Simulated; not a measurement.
Consider Na2S in the anti-fluorite structure (space group Fm-3m, No. 225; a = 6.5014 Å). Axes: x, y, z lie along the cube axes.

Computed with DFT with PBEsol, PAW potentials and a 420 eV plane-wave cutoff, no spin-orbit coupling.

Strains are applied to the cell and any free atomic positions relax; under biaxial strain the out-of-plane vector relaxes too.

One change was made to it. Results:

```tsv
quantity	base	after
pressure (mean of the normal stresses, compression positive)	0.01 GPa	0.34 GPa
energy relative to the base (free energy F)	0 meV/atom	+0.6 meV/atom
valley order (the lowest conduction-band minima on the path, energy above the VBM, named in the base's zone)	Γ 2.43 eV; X along ⟨100⟩ 3.70 eV	Γ 2.45 eV; X along ⟨100⟩ 3.69 eV
shortest interatomic distance	2.815 Å	2.799 Å
```

Q: Which of these changes matches the shifts?
(A) biaxial strain −0.83 %, plane normal [111], relaxed out of plane
(B) biaxial strain +1.25 %, plane normal [111], relaxed out of plane
(C) biaxial strain +2.50 %, plane normal [111], relaxed out of plane
(D) biaxial strain −0.42 %, plane normal [111], relaxed out of plane
(E) biaxial strain −2.08 %, plane normal [111], relaxed out of plane

A: A, biaxial strain −0.83 %, plane normal [111], relaxed out of plane. For comparison, the valley order in the other runs: biaxial strain −0.42 %, plane normal [111], relaxed out of plane gives Γ 2.44 eV; X along ⟨100⟩ 3.70 eV; biaxial strain +2.50 %, plane normal [111], relaxed out of plane gives Γ 2.25 eV; X along ⟨100⟩ 3.62 eV; biaxial strain −2.08 %, plane normal [111], relaxed out of plane gives Γ 2.47 eV; X along ⟨100⟩ 3.67 eV; biaxial strain +1.25 %, plane normal [111], relaxed out of plane gives Γ 2.34 eV; X along ⟨100⟩ 3.66 eV.

The levels and masses belong to the bands next to the band gap. Stability against distortions was not tested.
